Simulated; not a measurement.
Be2C (Fm-3m): ε∞ = 6.842, static ε₀ = 13.99, effective LO energy 119 meV, electron mass 0.301 mₑ (band masses from PBEsol, rigid bands run with cell and atoms relaxed with PBEsol; dielectric constants and zone-centre modes from the program with LDA on its own relaxed cell).

Question: Work out the Fröhlich coupling α = (1/ε∞ − 1/ε₀) √(m Ry/ħω_LO) and what it means for transport at 300 K.

Answer: 1/ε∞ − 1/ε₀ = 0.0747 and √(m × 13.606 eV/ħω) = 5.86, so α = 0.437; in weak coupling the polaron mass is about m(1 + α/6). By the iterated Boltzmann equation for weak coupling, the polar-phonon-limited mobility is 4300 cm²/(V·s) at 300 K (44000 at 200 K, 1240 at 400 K).

Model: isotropic Fröhlich coupling of one parabolic band to one effective longitudinal optical (LO) phonon, from the dielectric constants and phonon modes at the zone centre, chosen so that α equals the sum over the polar modes. Acoustic, nonpolar, intervalley and impurity scattering are left out, and they lower the mobility further; with several valleys or bands the averaged mass is a rough stand-in. Semilocal functionals tend to overestimate ε∞, which makes α low and the mobility high.

Formula and space group known from diffraction (Crystallography Open Database), not checked to be the room-temperature form: Be2C (Fm-3m).
